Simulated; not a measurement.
Start of a relaxation of (SrTiO3)4/(LaAlO3)4 cubic perovskite (001) superlattice on SrTiO3 (LaAlO3 held in this type, which need not be the stable form; untilted, as the cell's symmetry holds it, where a distortion can lie lower):

```
CELL_PARAMETERS angstrom
      3.93647     0.00000     0.00000
      0.00000     3.93647     0.00000
      0.00000     0.00000    30.60859
ATOMIC_POSITIONS crystal
  Sr 0.00000 0.00000 0.00000
  O  0.50000 0.50000 0.00000
  Ti 0.50000 0.50000 0.06430
  O  0.50000 0.00000 0.06430
  O  0.00000 0.50000 0.06430
  Sr 0.00000 0.00000 0.12861
  O  0.50000 0.50000 0.12861
  Ti 0.50000 0.50000 0.19291
  O  0.50000 0.00000 0.19291
  O  0.00000 0.50000 0.19291
  Sr 0.00000 0.00000 0.25721
  O  0.50000 0.50000 0.25721
  Ti 0.50000 0.50000 0.32152
  O  0.50000 0.00000 0.32152
  O  0.00000 0.50000 0.32152
  Sr 0.00000 0.00000 0.38582
  O  0.50000 0.50000 0.38582
  Ti 0.50000 0.50000 0.45012
  O  0.50000 0.00000 0.45012
  O  0.00000 0.50000 0.45012
  La 0.00000 0.00000 0.51262
  O  0.50000 0.50000 0.51262
  Al 0.50000 0.50000 0.57332
  O  0.50000 0.00000 0.57332
  O  0.00000 0.50000 0.57332
  La 0.00000 0.00000 0.63402
  O  0.50000 0.50000 0.63402
  Al 0.50000 0.50000 0.69471
  O  0.50000 0.00000 0.69471
  O  0.00000 0.50000 0.69471
  La 0.00000 0.00000 0.75541
  O  0.50000 0.50000 0.75541
  Al 0.50000 0.50000 0.81611
  O  0.50000 0.00000 0.81611
  O  0.00000 0.50000 0.81611
  La 0.00000 0.00000 0.87680
  O  0.50000 0.50000 0.87680
  Al 0.50000 0.50000 0.93750
  O  0.50000 0.00000 0.93750
  O  0.00000 0.50000 0.93750
```

All values below come from PBE (plane waves to 420 eV, PAW). Scalar-relativistic, without spin–orbit coupling; the runs are not spin-polarised. Its k-point mesh 9×9×2, Fermi–Dirac width 0.05 eV.

Held fixed: cell quantities a, b, angles; free forces relaxed under 0.02 eV/Å.

Task: What does it relax into, and how much energy is released?

Result: The energy falls by 1.105 eV, and the end has space group P4mm, which the start had and the run cannot lower.

```
CELL_PARAMETERS angstrom
      3.93647     0.00000     0.00000
      0.00000     3.93647     0.00000
      0.00000     0.00000    30.82979
ATOMIC_POSITIONS crystal
  Sr 0.00000 0.00000 0.99615
  O  0.50000 0.50000 0.99990
  Ti 0.50000 0.50000 0.05973
  O  0.50000 0.00000 0.06482
  O  0.00000 0.50000 0.06482
  Sr 0.00000 0.00000 0.12455
  O  0.50000 0.50000 0.12938
  Ti 0.50000 0.50000 0.18915
  O  0.50000 0.00000 0.19401
  O  0.00000 0.50000 0.19401
  Sr 0.00000 0.00000 0.25366
  O  0.50000 0.50000 0.25876
  Ti 0.50000 0.50000 0.31866
  O  0.50000 0.00000 0.32334
  O  0.00000 0.50000 0.32334
  Sr 0.00000 0.00000 0.38219
  O  0.50000 0.50000 0.38814
  Ti 0.50000 0.50000 0.44887
  O  0.50000 0.00000 0.45334
  O  0.00000 0.50000 0.45334
  La 0.00000 0.00000 0.51512
  O  0.50000 0.50000 0.51386
  Al 0.50000 0.50000 0.57482
  O  0.50000 0.00000 0.57330
  O  0.00000 0.50000 0.57330
  La 0.00000 0.00000 0.63685
  O  0.50000 0.50000 0.63459
  Al 0.50000 0.50000 0.69555
  O  0.50000 0.00000 0.69437
  O  0.00000 0.50000 0.69437
  La 0.00000 0.00000 0.75797
  O  0.50000 0.50000 0.75551
  Al 0.50000 0.50000 0.81645
  O  0.50000 0.00000 0.81538
  O  0.00000 0.50000 0.81538
  La 0.00000 0.00000 0.87912
  O  0.50000 0.50000 0.87646
  Al 0.50000 0.50000 0.93697
  O  0.50000 0.00000 0.93648
  O  0.00000 0.50000 0.93648
```
